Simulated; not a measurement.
**Energy of InAs (space group No. 131) less that of zinc-blende InAs, by level of theory**

The No. 131 phase is a hypothetical crystal with the PtS structure. No measured value is used here.

```csv
level (code),value (meV/atom)
PBE,453
PBEsol,?
PBE-D3(BJ),462
```

Task: Some entries are withheld; supply them.

Result: 
- PBEsol, value (meV/atom): 455

Each level is taken at its own relaxed cell. The program's density-functional and Hartree–Fock values are scalar-relativistic unless marked +SOC, with PAW data made under PBE.
